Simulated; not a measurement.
**The (111)A surface of zinc-blende InAs (in the relaxation like top atoms buckled by 0.4 Å), In-terminated, 2x2 with 3 NH2 on 4 top atoms (bottom of the slab: 3 H on 4 bottom sites)**

Calculation: PBE (plane waves to 420 eV, PAW).

Slab: 44 atoms, 15.9 Å thick at the start with caps and adatoms; k 3x3x1, smearing 0.025 eV, dipole-corrected; 8 atoms held, the rest relaxed; no symmetry held; no spin, no spin-orbit, no U. It is one candidate, not shown to be the stable structure of the face.

```
Property                                                                          Result
-----------------------------------------------  ---------------------------------------
gap of the slab on its k-mesh                                                    0.22 eV
highest filled level below the top vacuum level                                  5.02 eV
energy released by relaxation                                                    1.50 eV
cost                                             about 110 core-minutes (a rough figure)
```
